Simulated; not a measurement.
**Input and output of a self-consistent single point for the (100) slab of MgF2 (cut from a parent of space group no. 58; 12 atoms in the cell) (unnamed code)**

Level of theory: PBEsol, default PAW files made with PBE (plane waves; the unnamed code).

Input as run:

Unnamed-code input:
```yaml
# MgF2
crystal:
  lattice:
    - [4.758625, 0.000000, 0.000000]
    - [0.000000, 3.107792, 0.000000]
    - [0.000000, 0.000000, 22.999992]
  atoms:
    - { symbol: Mg, position: [0.500000, 0.500000, 0.347809] }
    - { symbol: Mg, position: [0.000000, 0.000000, 0.449270] }
    - { symbol: F, position: [0.179820, 0.500000, 0.405809] }
    - { symbol: F, position: [0.820180, 0.500000, 0.492730] }
    - { symbol: F, position: [0.320180, 0.000000, 0.304348] }
    - { symbol: F, position: [0.679820, 0.000000, 0.391270] }
    - { symbol: Mg, position: [0.500000, 0.500000, 0.550730] }
    - { symbol: Mg, position: [0.000000, 0.000000, 0.652191] }
    - { symbol: F, position: [0.179820, 0.500000, 0.608730] }
    - { symbol: F, position: [0.820180, 0.500000, 0.695652] }
    - { symbol: F, position: [0.320180, 0.000000, 0.507270] }
    - { symbol: F, position: [0.679820, 0.000000, 0.594191] }
basis:
  ecutwfc: 30.9 Ry
kpoints:
  mp_grid:
    grid: [3, 5, 1]
hamiltonian:
  xc: pbesol
  pseudopotentials:
    kind: paw
scf:
  occupations:
    method: fermi_dirac
    width: 0.0037 Ry
output:
  forces: true
  eigenvalues: true
  stress: true
```

Log, with long lists cut:

```
WARN dft: RAYON_NUM_THREADS=1 ignored (pool sized by the plan → 1); use --threads N
Pseudopotentials: kind: paw
Pseudopotential: Mg, paw, valence charge 10
Pseudopotential: F, paw, valence charge 7
Crystal: 12 atoms, lattice volume = 340.143 Å³
Basis set: ecut = 420.4159175005146 eV, 6665 PW (Γ), exchange–correlation on 64×48×320 points (8 copies of the dense FFT grid, shifted against one another)
Bands: 60, of which v1, the nominal top of the filled ones, is band 48 counted from 1 (47 counted from 0)
Symmetry: 4 space group operations
Space group: Pmn21 (ITA 31), of the structure as read, at distance tolerance 7.0e-5 Å
k-points: 6 of 15 (time reversal used)
PAW frozen core: Mg, regenerated for the run's functional, and the local potential with it
PAW frozen core: F, regenerated for the run's functional, and the local potential with it
Initial density: superposition of atomic densities (neutral atoms: chi_scale 0, normalization atom), corrected by the library's trained network
Initial wavefunctions: pseudopotential atomic-orbital guess
Eigensolver: davidson
Functional: x = pbesol(κ = 0.804, μ = 0.12345679012345678), c = pbesol(β = 0.046)
SCF iter   1: F=—  HF=-14069.877777 eV  |F-HF|=—  |Δ(HF+E_count)|=         —  Δρ=7.91e-3  dr2=1.27e-1  ethr=1.77e-3  ⟨swp⟩=7.8  Hψ=1584  notcnv=0  defer=7
all-band conjugate gradients solve this SCF's bands
preconditioner: auto → Resta (q_TF=auto, 2.210 Å⁻¹)
SCF iter   2: F=—  HF=-14069.843524 eV  |F-HF|=—  |Δ(HF+E_count)|=   3.43e-2  Δρ=1.60e-3  dr2=4.11e-3  ethr=1.32e-4  ⟨swp⟩=2.0  Hψ=644  notcnv=0  defer=34
SCF iter   3: F=—  HF=-14069.842644 eV  |F-HF|=—  |Δ(HF+E_count)|=   8.80e-4  Δρ=4.56e-4  dr2=7.13e-4  ethr=4.28e-6  ⟨swp⟩=2.7  Hψ=635  notcnv=0  defer=34
SCF iter   4: F=—  HF=-14069.842907 eV  |F-HF|=—  |Δ(HF+E_count)|=   2.63e-4  Δρ=2.01e-4  dr2=8.35e-5  ethr=7.43e-7  ⟨swp⟩=3.0  Hψ=710  notcnv=0  defer=34
SCF iter   5: F=—  HF=-14069.843073 eV  |F-HF|=—  |Δ(HF+E_count)|=   1.66e-4  Δρ=9.04e-5  dr2=1.44e-5  ethr=8.69e-8  ⟨swp⟩=2.2  Hψ=541  notcnv=0  defer=34
SCF iter   6: F=—  HF=-14069.843072 eV  |F-HF|=—  |Δ(HF+E_count)|=   4.47e-7  Δρ=1.65e-5  dr2=4.80e-7  ethr=1.50e-8  ⟨swp⟩=2.2  Hψ=535  notcnv=0  defer=34
SCF iter   7: F=-14069.843073 eV  HF=-14069.843073 eV  |F-HF|=3.33e-8  |Δ(HF+E_count)|=   4.05e-7  Δρ=6.87e-6  dr2=9.27e-8  ethr=1.04e-10  ⟨swp⟩=18.2  Hψ=1923  notcnv=0
SCF 1 converged in 7 iterations: F = -14069.843073 eV  dr2 = 9.27e-8
SCF converged after 7 iterations
Free energy (F): -14069.843073 eV
Harris-Foulkes:  -14069.843073 eV  (|F-HF|=3.33e-8)
Internal energy: -14069.843073 eV  (E = F + TS)
E sigma→0 (E₀):  -14069.843073 eV
Fermi energy:    -1.404520 eV
--- Per-component energies (eV) ---
  E_band       = -2329.209395
  E_kinetic    = 1958.392733
  E_local      = -86193.083962  (includes V_loc(G=0)·N_el)
  E_nonlocal   = 972.257113
  E_hartree    = 41265.819718
  E_xc         = -746.035433
  E_vxc        = -962.906821  (∫ρ·V_xc dr)
  E_paw        = -2675.440311  (= ΣΔE_a)
  E_vpaw       = -635.504725  (= ΣTr[D̂ρ^β])
  E_aug_tail   = 0.016580  (compensation charges beyond the density's cutoff)
  E_ewald      = 31347.655499
  E_core_change = 0.574990  (= ΣΔE_core)
  E_smearing   = -0.000000  (= −TS)
  E_closure    = 0.000000  (closes the sum)
  Σ components = -14069.843073   (vs F -14069.843073, Δ=0.00e0)
--- Forces (eV/Å), atoms counted from 1 ---
  atom   1  Mg    -1.49923308     0.00000000    -0.34686495
  atom   2  Mg     0.13681373     0.00000000    -0.02283563
  atom   3  F     -0.11403446     0.00000000     0.28308601
  atom   4  F     -0.00810387     0.00000000    -0.14641514
  atom   5  F      1.20666667     0.00000000     0.83915582
  atom   6  F      0.27786119     0.00000000    -0.34013844
  atom   7  Mg     0.13681373     0.00000000     0.02283563
  atom   8  Mg    -1.49923308     0.00000000     0.34686495
  atom   9  F      0.27786119     0.00000000     0.34013844
  atom  10  F      1.20666667     0.00000000    -0.83915582
  atom  11  F     -0.00810387     0.00000000     0.14641514
  atom  12  F     -0.11403446     0.00000000    -0.28308601
  max |Σ_I F_I| component: 5.96e-5 eV/Å
--- Stress (GPa, compression-positive) ---
       -2.363715       0.000000       0.000000
        0.000000      -3.626543       0.000000
        0.000000       0.000000      -2.143214
  P = ⅓ Tr σ = -2.7112 GPa (-27.112 kbar)
  The stress holds the Pulay correction. Without it, at fixed plane waves, as pw.x and ABINIT print it: P = -2.9982 GPa
--- Band table (eV; the first three rows and the last of 6) ---
  k-point 0: bands = ["-75.9756", "-75.9756", "-75.8177", "-75.8173", "-42.9843", "-42.9843", "-42.9014", "-42.9014", "-42.8683", "-42.8683", "-42.7800", "-42.7791", "-42.7665", "-42.7657", "-42.7550", "-42.7537", "-25.5107", "-25.3389", "-25.0980", [...]
  k-point 1: bands = ["-75.9750", "-75.9750", "-75.8170", "-75.8168", "-42.9835", "-42.9835", "-42.8988", "-42.8988", "-42.8802", "-42.8802", "-42.7771", "-42.7763", "-42.7682", "-42.7675", "-42.7644", "-42.7641", "-25.4011", "-25.2646", "-25.0579", [...]
  k-point 2: bands = ["-75.9741", "-75.9741", "-75.8160", "-75.8159", "-42.9822", "-42.9822", "-42.8994", "-42.8994", "-42.8947", "-42.8947", "-42.7872", "-42.7868", "-42.7722", "-42.7715", "-42.7645", "-42.7639", "-25.1747", "-25.1298", "-24.9883", [...]
  k-point 5: bands = ["-75.9741", "-75.9741", "-75.8160", "-75.8159", "-42.9823", "-42.9823", "-42.8994", "-42.8994", "-42.8947", "-42.8947", "-42.7871", "-42.7870", "-42.7720", "-42.7717", "-42.7644", "-42.7641", "-25.1379", "-25.1196", "-24.9801", [...]
```

The run converged in 7 iterations.

The starting cell comes from a database of computed structures (which also holds hypothetical and non-ambient phases and stackings), without a prior relaxation at this level. The slab is cut from that crystal, and its faces are unrelaxed. Its lattice was rescaled by up to half a per cent. Spin polarisation is off, though cut faces can carry moments; a gap of a slab can lie between surface states. Forces in this geometry exceed 1 eV/Å.
